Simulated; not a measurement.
A 55-atom cell of Ru interstitial in RuAl (Pm-3m), charge 0, off equilibrium (a step of a relaxation). Method: PBE, PAW (plane waves to 420 eV). 4×4×4 shifted k-points, no spin polarisation. The relaxation began from host sites. No random moves were made, so the site's symmetry is held. Other starts of this defect can end lower.

```
55
Lattice="9.012 0.000 0.000 0.000 9.012 0.000 0.000 0.000 9.012" Properties=species:S:1:pos:R:3 pbc="T T T"
Al     0.000    -0.126    -0.355
Ru     1.793     1.640     1.502
Al     0.000    -0.126     3.359
Ru     1.516     1.517     4.513
Al     0.000    -0.002     6.008
Ru     1.516     1.517     7.503
Al     0.000     3.019    -0.012
Ru     1.507     4.499     1.502
Al     0.000     3.019     3.015
Ru     1.501     4.508     4.511
Al     0.000     3.006     6.008
Ru     1.501     4.508     7.505
Al     0.000     6.000    -0.007
Ru     1.508     7.503     1.502
Al     0.000     6.000     3.011
Ru     1.528     7.483     4.528
Al     0.000     6.003     6.008
Ru     1.528     7.483     7.488
Al     3.017    -0.013    -0.021
Ru     4.506     1.500     1.502
Al     3.017    -0.013     3.025
Ru     4.506     1.501     4.510
Al     3.007     0.002     6.008
Ru     4.506     1.501     7.506
Al     3.030     3.037    -0.034
Ru     4.506     4.510     1.502
Al     3.030     3.037     3.038
Ru     4.506     4.512     4.514
Al     3.007     3.009     6.008
Ru     4.506     4.512     7.502
Al     3.009     6.004    -0.001
Ru     4.506     7.513     1.502
Al     3.009     6.004     3.005
Ru     4.506     7.508     4.509
Al     3.011     6.000     6.008
Ru     4.506     7.508     7.506
Al     5.995    -0.013    -0.021
Ru     7.218     1.640     1.502
Al     5.995    -0.013     3.025
Ru     7.495     1.517     4.513
Al     6.004     0.002     6.008
Ru     7.495     1.517     7.503
Al     5.982     3.037    -0.034
Ru     7.505     4.499     1.502
Al     5.982     3.037     3.038
Ru     7.511     4.508     4.511
Al     6.005     3.009     6.008
Ru     7.511     4.508     7.505
Al     6.003     6.004    -0.001
Ru     7.504     7.503     1.502
Al     6.003     6.004     3.005
Ru     7.484     7.483     4.528
Al     6.000     6.000     6.008
Ru     7.484     7.483     7.488
Ru     0.000     0.563     1.502
```

Task: Which atoms (counted from 1) feel the largest forces, and how much energy is released by the end of this relaxation?

Result: 
```tsv
atom	Fx	Fy	Fz	size (eV/Å)
Al1	0.00	-2.60	-6.91	7.38
Al3	0.00	-2.60	6.91	7.38
Ru2	4.10	1.57	0.00	4.39
Ru38	-4.10	1.57	0.00	4.39
Ru55	0.00	1.67	0.00	1.67
```
Relaxation lowers the energy by 4.11 eV.
